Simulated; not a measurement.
Take NbN in the rock salt structure (space group Fm-3m, No. 225; relaxed with 0.1 eV smearing) as the base.

```yaml
crystal:
  lattice:
    - [0.00000, 2.21103, 2.21103]
    - [2.21103, 0.00000, 2.21103]
    - [2.21103, 2.21103, 0.00000]
  atoms:
    - { symbol: N, position: [0.00000, 0.00000, 0.00000] }
    - { symbol: Nb, position: [0.50000, 0.50000, 0.50000] }
```

Cartesian axes are those of the cell as printed.

Calculations: DFT with PBE, PAW potentials and a 420 eV plane-wave cutoff, scalar-relativistic without spin-orbit coupling.

Modification: uniaxial strain ε_yy = +1.13 %, all other strain components held at zero; the atoms relax in the strained cell.

Question: Predict the stress tensor and what it implies for the stiffness.

Answer: Stress of the strained cell less that of the base (GPa, compression positive):
```
   -1.5     0.0     0.0
    0.0    -6.8     0.0
    0.0     0.0    -1.5
```

Then −Δσ_ii/ε with ε = 0.0113 gives relaxed-ion elastic constants: C22 ≈ 598 GPa, C12 ≈ 135 GPa and C23 ≈ 135 GPa.

Relaxations started from symmetric cells, and stability against distortions was not tested. All final runs are without spin polarisation.
